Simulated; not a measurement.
Start of a relaxation of BAs-ML on BAs-ML on BAs-ML on BAs-ML (BAs-ML a predicted or substrate-bound sheet, here free):

```xyz
8
Lattice="3.3750 0.0000 0.0000 -1.6875 2.9229 0.0000 0.0000 0.0000 28.0500" Properties=species:S:1:pos:R:3 pbc="T T T"
B      0.0000     1.9486     9.0000
As     1.6875     0.9743     9.0000
B      1.6875     0.9743    12.3500
As     0.0000     1.9486    12.3500
B      0.0000     1.9486    15.7000
As     1.6875     0.9743    15.7000
B      1.6875     0.9743    19.0500
As     0.0000     1.9486    19.0500
```

The numbers are results of PBE+D3(BJ) (plane waves to 420 eV, PAW), not measurements. Scalar-relativistic, without spin–orbit coupling. Its k-point mesh 12×12×1, Fermi–Dirac width 0.01 eV. A dipole correction is on.

Held fixed: the whole cell; free forces relaxed under 0.012 eV/Å.

What does it relax into, and how much energy is released?

The energy falls by 0.209 eV, and the end has space group P-3m1, which the start had and the run cannot lower; the largest move of an atom within the cell is 0.941 Å (B1).

```xyz
8
Lattice="3.3750 0.0000 0.0000 -1.6875 2.9229 0.0000 0.0000 0.0000 28.0500" Properties=species:S:1:pos:R:3 pbc="T T T"
B      0.0000     1.9486     8.0595
As     1.6875     0.9743     8.0662
B      1.6875     0.9743    12.0496
As     0.0000     1.9486    12.0491
B      0.0000     1.9486    16.0012
As     1.6875     0.9743    16.0018
B      1.6875     0.9743    19.9897
As     0.0000     1.9486    19.9828
```
